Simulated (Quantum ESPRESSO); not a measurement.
Output of a Quantum ESPRESSO run (abridged):

```
     Message from routine setup:
     using ibrav=0 with symmetry is DISCOURAGED, use correct ibrav instead
     G-vector sticks info
     --------------------
     sticks:   dense  smooth     PW     G-vecs:    dense   smooth      PW
     Sum        3207    3207    883               133293   133293   19277

     bravais-lattice index     =            0
     lattice parameter (alat)  =       9.8268  a.u.
     unit-cell volume          =    1258.2164 (a.u.)^3
     number of atoms/cell      =            8
     number of atomic types    =            3
     number of electrons       =        87.00
     number of Kohn-Sham states=           53
     kinetic-energy cutoff     =      85.0000  Ry
     charge density cutoff     =     340.0000  Ry
     scf convergence threshold =      1.0E-10
     mixing beta               =       0.7000
     number of iterations used =            8  plain     mixing
     Exchange-correlation= PBESOL
                           (   1   4  10   8   0   0   0)

     crystal axes: (cart. coord. in units of alat)
               a(1) = (   1.000000   0.000000   0.000000 )
               a(2) = (   0.000000   0.627673   1.056228 )
               a(3) = (   0.000000  -0.627673   1.056228 )

     reciprocal axes: (cart. coord. in units 2 pi/alat)
               b(1) = (  1.000000  0.000000 -0.000000 )
               b(2) = ( -0.000000  0.796593  0.473383 )
               b(3) = (  0.000000 -0.796593  0.473383 )

     ./Mg.upf
     Pseudo is Norm-conserving, Zval = 10.0
     Using radial grid of 1510 points,  4 beta functions with:

     ./Hf.upf
     Pseudo is Norm-conserving + core correction, Zval = 12.0
     Using radial grid of 1656 points,  8 beta functions with:

     ./Bi.upf
     Pseudo is Norm-conserving + core correction, Zval = 15.0
     Using radial grid of 1474 points,  8 beta functions with:

     atomic species   valence    mass     pseudopotential
     Mg               10.00    24.30500     Mg( 1.00)
     Hf               12.00   178.49000     Hf( 1.00)
     Bi               15.00   208.98040     Bi( 1.00)

      4 Sym. Ops. (no inversion) found

   Cartesian axes

     site n.     atom                  positions (alat units)
         1        Mg     tau(   1) = (   0.0000000  -0.3138868   1.2314136  )
         2        Mg     tau(   2) = (   0.0000000   0.3138868   1.2314136  )
         3        Mg     tau(   3) = (   0.0000000   0.0000000   0.7066374  )
         4        Mg     tau(   4) = (   0.5000000  -0.3028398   0.8871679  )
         5        Mg     tau(   5) = (   0.5000000   0.3028398   0.8871679  )
         6        Mg     tau(   6) = (   0.5000000   0.0000000   0.3469285  )
         7        Hf     tau(   7) = (   0.5000000   0.0000000   1.4070431  )
         8        Bi     tau(   8) = (   0.0000000   0.0000000   1.7520493  )

     number of k points=    12  Marzari-Vanderbilt smearing, width (Ry)=  0.0147
                       cart. coord. in units 2pi/alat
        k(    1) = (   0.0000000   0.0000000   0.0000000), wk =   0.0555556
        k(    2) = (   0.0000000  -0.2655309   0.1577943), wk =   0.2222222
        k(    3) = (   0.0000000   0.0000000   0.3155885), wk =   0.1111111
   [... 9 lines left out ...]

     Dense  grid:   133293 G-vectors     FFT dimensions: (  60,  72,  72)

     Initial potential from superposition of free atoms

     starting charge      86.9928, renormalised to      87.0000

     Self-consistent Calculation

     iteration #  1     ecut=    85.00 Ry     beta= 0.70
     Davidson diagonalization with overlap
     ethr =  1.00E-02,  avg # of iterations =  4.0

     Threshold (ethr) on eigenvalues was too large:
     Diagonalizing with lowered threshold

     Davidson diagonalization with overlap
     ethr =  1.43E-04,  avg # of iterations =  5.2

     total energy              =    -987.73005905 Ry
     estimated scf accuracy    <       0.11962962 Ry

     iteration #  2     ecut=    85.00 Ry     beta= 0.70
     Davidson diagonalization with overlap
     ethr =  1.38E-04,  avg # of iterations =  4.5

     total energy              =    -987.69278998 Ry
     estimated scf accuracy    <       0.42003469 Ry

     iteration #  3     ecut=    85.00 Ry     beta= 0.70
     Davidson diagonalization with overlap
     ethr =  1.38E-04,  avg # of iterations =  3.7

     total energy              =    -987.76471657 Ry
     estimated scf accuracy    <       0.03750541 Ry

   [... 7 blocks of this kind left out ...]

     iteration # 11     ecut=    85.00 Ry     beta= 0.70
     Davidson diagonalization with overlap
     ethr =  3.93E-12,  avg # of iterations =  2.2

     total energy              =    -987.77126184 Ry
     estimated scf accuracy    <          3.6E-10 Ry

     iteration # 12     ecut=    85.00 Ry     beta= 0.70
     Davidson diagonalization with overlap
     ethr =  4.11E-13,  avg # of iterations =  3.6

     End of self-consistent calculation

          k = 0.0000 0.0000 0.0000 ( 16657 PWs)   bands (ev):

   -68.2241 -67.7036 -67.7028 -67.6398 -67.6391 -67.4614 -54.7981 -35.1927
   -35.1760 -35.1711 -34.6894 -34.6888 -34.6876 -34.6762 -34.6363 -34.6335
   -34.6321 -34.6288 -34.6183 -34.6076 -34.5744 -34.5728 -34.4514 -34.4372
   -34.3923 -23.4410 -23.3745 -23.3040 -14.8395 -14.8391 -14.8351 -14.8277
   -14.8204  -3.5128   2.3234   3.9920   4.0987   4.9805   5.5113   5.7927
     5.8170   6.2268   7.2571   7.9092   8.6300   8.8063   9.7015  10.0747
    10.1098  10.4421  10.6635  10.7099  10.9243

          k = 0.0000-0.2655 0.1578 ( 16661 PWs)   bands (ev):

   -68.2241 -67.7035 -67.7030 -67.6397 -67.6393 -67.4614 -54.7981 -35.1927
   -35.1760 -35.1710 -34.6885 -34.6879 -34.6866 -34.6788 -34.6356 -34.6341
   -34.6310 -34.6294 -34.6159 -34.6105 -34.5741 -34.5732 -34.4516 -34.4372
   -34.3923 -23.4410 -23.3747 -23.3042 -14.8392 -14.8389 -14.8351 -14.8275
   -14.8205  -3.4502   1.9419   3.5541   3.7786   5.1180   5.4464   6.5473
     6.9829   6.9918   7.4031   7.7345   8.1602   8.6321   9.1760   9.5732
     9.7752  10.4757  10.5874  11.1181  11.2258

   [... 10 blocks of this kind left out ...]

     the Fermi energy is     7.8156 ev

!    total energy              =    -987.77126184 Ry
     estimated scf accuracy    <          4.4E-11 Ry
     smearing contrib. (-TS)   =      -0.00190275 Ry
     internal energy E=F+TS    =    -987.76935908 Ry

     The total energy is F=E-TS. E is the sum of the following terms:
     one-electron contribution =    -615.75341926 Ry
     hartree contribution      =     303.49661005 Ry
     xc contribution           =    -164.12424542 Ry
     ewald contribution        =    -511.38830445 Ry

     convergence has been achieved in  12 iterations

     Forces acting on atoms (cartesian axes, Ry/au):

     atom    1 type  1   force =     0.00000000    0.00162467    0.00061819
     atom    2 type  1   force =     0.00000000   -0.00162467    0.00061819
     atom    3 type  1   force =     0.00000000    0.00000000   -0.00091114
     atom    4 type  1   force =     0.00000000    0.00180540    0.00009479
     atom    5 type  1   force =     0.00000000   -0.00180540    0.00009479
     atom    6 type  1   force =     0.00000000    0.00000000    0.00061869
     atom    7 type  2   force =     0.00000000    0.00000000   -0.00208319
     atom    8 type  3   force =     0.00000000    0.00000000    0.00094968

     Total force =     0.004363     Total SCF correction =     0.000004

          total   stress  (Ry/bohr**3)                   (kbar)     P=      -15.08
  -0.00014658   0.00000000   0.00000000          -21.56        0.00        0.00
   0.00000000  -0.00008964   0.00000000            0.00      -13.19        0.00
   0.00000000   0.00000000  -0.00007139            0.00        0.00      -10.50

   JOB DONE.
```

### Question
Reconstruct the input of this run.

### Answer
Other spellings and defaults could give the same log, and not every line can be read from it. The input that was run (DFT, PBEsol, plane waves, PseudoDojo standard norm-conserving (PBESOL) pseudopotentials):

```fortran
&CONTROL
    calculation = 'scf'
    prefix = 'pwscf'
    outdir = './work'
    pseudo_dir = './'
    tprnfor = .true.
    tstress = .true.
/
&SYSTEM
    ibrav = 0
    nat = 8
    ntyp = 3
    ecutwfc = 85
    occupations = 'smearing'
    smearing = 'cold'
    degauss = 0.0147
/
&ELECTRONS
    conv_thr = 1.0d-10
/
ATOMIC_SPECIES
Mg    24.3050  Mg.upf
Hf   178.4900  Hf.upf
Bi   208.9804  Bi.upf
CELL_PARAMETERS {angstrom}
   5.2001100000     0.0000000000     0.0000000000
   0.0000000000     3.2639700000     5.4925000000
   0.0000000000    -3.2639700000     5.4925000000
ATOMIC_POSITIONS {alat}
Mg    0.0000000000   -0.3138868442    1.2314135759
Mg    0.0000000000    0.3138868442    1.2314135759
Mg    0.0000000000    0.0000000000    0.7066374269
Mg    0.5000000000   -0.3028397949    0.8871678580
Mg    0.5000000000    0.3028397949    0.8871678580
Mg    0.5000000000    0.0000000000    0.3469285361
Hf    0.5000000000    0.0000000000    1.4070431106
Bi    0.0000000000    0.0000000000    1.7520493124
K_POINTS {automatic}
4 3 3  0 0 0
```

The starting cell comes from a database of computed structures (which also holds hypothetical and non-ambient phases and stackings), without a prior relaxation at this level.
